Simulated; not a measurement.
Rock-salt LaSe was calculated with r²SCAN-D4 (PAW).

Input file:

Input:
```yaml
crystal:
  lattice:
    - [0.0, 3.0443362711, 3.0443362711]
    - [3.0443362711, 0.0, 3.0443362711]
    - [3.0443362711, 3.0443362711, 0.0]
  atoms:
    - { symbol: La, position: [0.0, 0.0, 0.0] }
    - { symbol: Se, position: [0.5, 0.5, 0.5] }
basis:
  ecutwfc: 560
  ecutrho_ratio: 4
  xc_grid: 3
kpoints:
  mp_grid: { grid: [16, 16, 16] }
hamiltonian:
  xc: r2scan
  dispersion: d4
  pseudopotentials: { kind: paw }
scf:
  occupations: { method: fermi_dirac, width: 0.05 }
  convergence: { dr2_threshold: 0.0000000002 }
output:
  forces: true
  stress: true
  eigenvalues: true
```

The run printed, among other lines:

```
Crystal: 2 atoms, lattice volume = 56.430 Å³
Basis set: ecut = 560 eV, 1687 PW (Γ), exchange–correlation on 108×108×108 points (27 copies of the dense FFT grid, shifted against one another)
Bands: 18, of which v1, the nominal top of the filled ones, is band 14 counted from 1 (13 counted from 0)
Symmetry: 48 space group operations
Space group: Fm-3m (ITA 225), of the structure as read, at distance tolerance 3.8e-5 Å
k-points: 145 of 4096
Functional: x = r2scan, c = r2scan; τ floored in thin density (d = 2e-4 eV/Å³)
SCF iter   1: F=—  HF=-11747.533271 eV  |F-HF|=—  |Δ(HF+E_count)|=         —  Δρ=9.60e-3  dr2=8.25e-2  dr2_τ=8.84e-3
SCF iter   2: F=—  HF=-11747.571463 eV  |F-HF|=—  |Δ(HF+E_count)|=   3.82e-2  Δρ=4.87e-3  dr2=2.35e-2  dr2_τ=6.70e-4
  ...
SCF iter   8: F=—  HF=-11747.564902 eV  |F-HF|=—  |Δ(HF+E_count)|=   2.79e-8  Δρ=1.86e-6  dr2=2.02e-9  dr2_τ=1.95e-11
SCF iter   9: F=-11747.564902 eV  HF=-11747.564902 eV  |F-HF|=8.55e-11  |Δ(HF+E_count)|=   1.31e-9  Δρ=3.87e-7  dr2=1.08e-10  dr2_τ=1.37e-12
SCF 1 converged in 9 iterations: F = -11747.564902 eV  dr2 = 1.08e-10
SCF converged after 9 iterations
Free energy (F): -11747.564902 eV
Internal energy: -11747.555557 eV  (E = F + TS)
E sigma→0 (E₀):  -11747.560230 eV
Fermi energy:    12.231699 eV
--- Forces (eV/Å), atoms counted from 1 ---
  atom   1  La    -0.00000000     0.00000000     0.00000000
  atom   2  Se     0.00000000    -0.00000000    -0.00000000
--- Stress (GPa, compression-positive) ---
       -0.000030       0.000000       0.000000
        0.000000      -0.000030      -0.000000
        0.000000      -0.000000      -0.000030
  P = ⅓ Tr σ = -0.0000 GPa (-0.000 kbar)
```

The PAW data were made under PBE.

Computing time: around 19 core-seconds (rough).

The program is an electronic-structure code.
